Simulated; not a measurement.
A periodic model of zinc-blende BP, P vacancy: The frame is taken from a snapshot of dynamics held at 850 K (mean kinetic temperature of the stretch 871 K), run with the CHGNet potential and a short-range wall. The name is that of the starting crystal, which the dynamics can distort; the cell is held at a set size, which can lie a per cent or two off the relaxed lattice, and any defect was built in by hand and is neutral. The stretch lasted under a few ps.

```yaml
crystal:
  lattice:
    - [9.16727, 0.00000, 0.00000]
    - [0.00000, 9.16727, 0.00000]
    - [0.00000, 0.00000, 9.16727]
  atoms:
    - { symbol: B, position: [0.01412, 0.01327, 0.99575] }
    - { symbol: P, position: [0.11293, 0.12364, 0.38051] }
    - { symbol: B, position: [0.00780, 0.23281, 0.23273] }
    - { symbol: P, position: [0.12214, 0.38235, 0.11827] }
    - { symbol: B, position: [0.24668, 0.00810, 0.28493] }
    - { symbol: P, position: [0.35288, 0.12613, 0.12993] }
    - { symbol: B, position: [0.23860, 0.24341, 0.99762] }
    - { symbol: P, position: [0.37250, 0.35970, 0.36629] }
    - { symbol: B, position: [0.01162, 0.97892, 0.51325] }
    - { symbol: P, position: [0.12010, 0.11428, 0.86739] }
    - { symbol: B, position: [0.00323, 0.24559, 0.74355] }
    - { symbol: P, position: [0.11022, 0.36398, 0.61532] }
    - { symbol: B, position: [0.23820, 0.01325, 0.73444] }
    - { symbol: P, position: [0.33690, 0.15191, 0.62618] }
    - { symbol: B, position: [0.22454, 0.26402, 0.47526] }
    - { symbol: P, position: [0.36595, 0.36388, 0.87875] }
    - { symbol: B, position: [0.00090, 0.52591, 0.99232] }
    - { symbol: P, position: [0.12786, 0.63293, 0.37042] }
    - { symbol: B, position: [0.98508, 0.73391, 0.26514] }
    - { symbol: B, position: [0.24769, 0.49872, 0.23592] }
    - { symbol: P, position: [0.37853, 0.63386, 0.13169] }
    - { symbol: B, position: [0.25707, 0.75617, 0.00868] }
    - { symbol: P, position: [0.37640, 0.88029, 0.38348] }
    - { symbol: B, position: [0.99975, 0.52200, 0.49842] }
    - { symbol: P, position: [0.14221, 0.63224, 0.88404] }
    - { symbol: B, position: [0.00691, 0.73063, 0.75221] }
    - { symbol: P, position: [0.13518, 0.86864, 0.64575] }
    - { symbol: B, position: [0.23896, 0.46052, 0.73985] }
    - { symbol: P, position: [0.37324, 0.60172, 0.63603] }
    - { symbol: B, position: [0.27437, 0.73595, 0.51463] }
    - { symbol: P, position: [0.36550, 0.88596, 0.87907] }
    - { symbol: B, position: [0.49786, 0.00576, 0.98668] }
    - { symbol: P, position: [0.63937, 0.13315, 0.37212] }
    - { symbol: B, position: [0.50060, 0.23263, 0.24329] }
    - { symbol: P, position: [0.62366, 0.37090, 0.10520] }
    - { symbol: B, position: [0.74491, 0.01349, 0.23707] }
    - { symbol: P, position: [0.88301, 0.12184, 0.11487] }
    - { symbol: B, position: [0.75464, 0.26212, 0.98628] }
    - { symbol: P, position: [0.88203, 0.37334, 0.36790] }
    - { symbol: B, position: [0.50604, 0.01000, 0.50259] }
    - { symbol: P, position: [0.64798, 0.10980, 0.87726] }
    - { symbol: B, position: [0.50112, 0.25292, 0.73717] }
    - { symbol: P, position: [0.64748, 0.37495, 0.64794] }
    - { symbol: B, position: [0.77712, 0.99127, 0.74685] }
    - { symbol: P, position: [0.89133, 0.10861, 0.61611] }
    - { symbol: B, position: [0.76279, 0.25466, 0.48317] }
    - { symbol: P, position: [0.90865, 0.39419, 0.86335] }
    - { symbol: B, position: [0.49791, 0.49457, 0.97560] }
    - { symbol: P, position: [0.60654, 0.62704, 0.38844] }
    - { symbol: B, position: [0.49113, 0.73673, 0.25987] }
    - { symbol: P, position: [0.61486, 0.87908, 0.11278] }
    - { symbol: B, position: [0.74057, 0.49045, 0.25325] }
    - { symbol: P, position: [0.86686, 0.60962, 0.14616] }
    - { symbol: B, position: [0.74495, 0.76873, 0.00932] }
    - { symbol: P, position: [0.86694, 0.87748, 0.35701] }
    - { symbol: B, position: [0.50033, 0.48179, 0.50602] }
    - { symbol: P, position: [0.63182, 0.61780, 0.89462] }
    - { symbol: B, position: [0.49606, 0.76011, 0.74211] }
    - { symbol: P, position: [0.61788, 0.88027, 0.62267] }
    - { symbol: B, position: [0.76432, 0.51332, 0.76761] }
    - { symbol: P, position: [0.86154, 0.64949, 0.62630] }
    - { symbol: B, position: [0.73982, 0.75219, 0.49226] }
    - { symbol: P, position: [0.88826, 0.88244, 0.88138] }
```

Method: PBE, scalar-relativistic without spin-orbit coupling (plane waves to 420 eV, PAW). Sampling: a 2×2×2 Γ-centred mesh; Fermi-Dirac width 0.01 eV; collinear spin, started from moments on atoms next to the defect (it ended at a net 0.5 μB; no other start was tried, so the spin state can be metastable).

**Question.** What static pressure (without the ions' kinetic part) does the frame have on this sampling and cutoff?

**Answer.** -14.7 kbar

**Question.** Which atoms bear the largest forces, and how large is the r.m.s. force component?

**Answer.** P14 (4.96 eV/Å along [0.88, -0.18, -0.44]), P53 (4.31 eV/Å along [0.16, 0.72, -0.68]), P57 (4.25 eV/Å along [0.07, 0.76, -0.65]), P27 (4.03 eV/Å along [-0.19, -0.56, -0.81]), B28 (3.75 eV/Å along [0.39, 0.82, 0.42]), P47 (3.64 eV/Å along [-0.86, -0.45, 0.23]), B48 (3.44 eV/Å along [-0.30, -0.04, 0.95]), P43 (3.39 eV/Å along [-0.37, -0.04, -0.93]). The r.m.s. component is 1.48 eV/Å.
